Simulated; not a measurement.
**(AlP)17/(GaP)1 zinc blende (111) superlattice on AlP**

A (111) superlattice of 17 double layers of AlP and 1 of GaP (both in the zinc blende type), in-plane lattice that of AlP; the cell holds Al17P18Ga1.

These are PBE (plane waves to 420 eV, PAW) values and carry that method's errors. No spin–orbit coupling; PBE gaps are too small against experiment. Its k-point mesh 9×9×1, Fermi–Dirac width 0.01 eV.

- period = 57.23 Å
- in-plane lattice vector = 3.895 Å
- PBE gap of the superlattice over the mesh and listed points off it = 1.51 eV

```xyz
36
Lattice="3.8949 0.0000 0.0000 -1.9475 3.3731 0.0000 0.0000 0.0000 57.2313" Properties=species:S:1:pos:R:3 pbc="T T T"
Al     0.0000     0.0000    -0.0018
P      0.0000     0.0000     2.3840
Al     0.0000     2.2487     3.1789
P      0.0000     2.2487     5.5639
Al     1.9475     1.1244     6.3586
P      1.9475     1.1244     8.7435
Al     0.0000     0.0000     9.5382
P      0.0000     0.0000    11.9231
Al     0.0000     2.2487    12.7177
P      0.0000     2.2487    15.1027
Al     1.9475     1.1244    15.8973
P      1.9475     1.1244    18.2823
Al     0.0000     0.0000    19.0769
P      0.0000     0.0000    21.4618
Al     0.0000     2.2487    22.2565
P      0.0000     2.2487    24.6414
Al     1.9475     1.1244    25.4360
P      1.9475     1.1244    27.8210
Al     0.0000     0.0000    28.6156
P      0.0000     0.0000    31.0005
Al     0.0000     2.2487    31.7952
P      0.0000     2.2487    34.1801
Al     1.9475     1.1244    34.9747
P      1.9475     1.1244    37.3597
Al     0.0000     0.0000    38.1543
P      0.0000     0.0000    40.5393
Al     0.0000     2.2487    41.3339
P      0.0000     2.2487    43.7189
Al     1.9475     1.1244    44.5136
P      1.9475     1.1244    46.8985
Al     0.0000     0.0000    47.6932
P      0.0000     0.0000    50.0783
Al     0.0000     2.2487    50.8701
P      0.0000     2.2487    53.2518
Ga     1.9475     1.1244    54.0539
P      1.9475     1.1244    56.4414
```
